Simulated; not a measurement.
**A worked fit of the energy against the cutoff, with one run withheld: C (R-3m, 2 atoms in the cell)**

```xyz
2
Lattice="0.0000 1.7924 1.7924 1.7924 0.0000 1.7924 1.7924 1.7924 0.0000" Properties=species:S:1:pos:R:3 pbc="T T T"
C      0.0289     0.0289     0.0289
C      0.8962     0.8962     0.8962
```

Method of the run: PBE, PAW files (plane waves).

Base settings: basis.ecutwfc = 420 eV; kpoints.mp_grid.grid = 12 12 12; hamiltonian.xc = pbe; hamiltonian.pseudopotentials = {kind: paw} (the program's default PAW files); scf.occupations.method = fermi_dirac; scf.occupations.width = 0.01 eV.

The last step of the ladder, which sets the zero, is basis.ecutwfc = 1010 eV.

The starting cell has typed, rounded lattice constants, without a prior relaxation at this level. Its lattice was rescaled by up to half a per cent. One atom was moved a little off its site on purpose. Forces in the cell shown exceed 1 eV/Å.

An empirical form for the window shown: the miss falls exponentially with the largest wave vector, which goes as √cutoff: ln(ΔF) = a + b·√cutoff.

| basis.ecutwfc | √cutoff (√eV) | F less the last step's (meV/atom) | ln of it |
|---|---|---|---|
| 210 eV | 14.491 | 1177.59 | 7.071 |
| 230 eV | 15.166 | ? | ? |
| 250 eV | 15.811 | 360.29 | 5.887 |
| 295 eV | 17.176 | 97.46 | 4.579 |
| 335 eV | 18.303 | 32.47 | 3.480 |

Fit the line to the 4 rows given and predict the withheld one.

Means: x̄ = 16.445, ȳ = 5.2542. Σ(x − x̄)(y − ȳ) = -7.741 and Σ(x − x̄)² = 8.207, so b = -0.9433 and a = ȳ − b·x̄ = 20.767; ΔF halves for each 0.73 in √cutoff. The largest residual of the fitted rows is 0.035. At x = 15.166 the line gives 6.461, that is 640 meV/atom. The run gave 646.74 meV/atom, a miss of 6.74 meV/atom (1 %). The table is a window of a longer ladder. The rows were chosen because the form fits them, the withheld one included, so this shows the method and is no test of the form.

Left out of this page: 10 runs of the series outside the window shown, repeating another row's setting, or not comparable.

Keys are those of the program.
